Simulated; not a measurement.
For ZnGa3N3O (model structure, P3m1, No. 156, 8 atoms in the cell), LDA (PAW) gives:

| Property | Value |
|---|---|
| equilibrium lattice constant a | 3.188 Å |
| c axis length | 10.351 Å |
| bulk modulus B0 | 145 GPa |
| cohesive energy | 5.01 eV/atom |

Q: What does PBE (plane waves, PAW) give for the same quantities?

A: 
- lattice constant a: 3.255 Å (increases by 2.1 %)
- lattice parameter c: 10.764 Å (goes up by 4.0 %)
- bulk modulus: 78.2 GPa (drops by 46 %)
- cohesive energy: 4.02 eV/atom (decreases by 0.99 eV/atom)

Changes are worked out from the printed values.

Unless a cell is named, each level is at its own relaxed cell (LDA 11.39, PBE 12.35 Å³/atom).

Caveats: the bulk modulus is −V dP/dV from two relaxed cells at ±2 % in volume (LDA, PBE). The program's density-functional and Hartree–Fock values are scalar-relativistic unless marked +SOC, with PAW data made under PBE.

A model structure was made by putting elements into a prototype or built by hand; it is no filed structure, need not be a known phase, and can be a saddle point held by its symmetry.
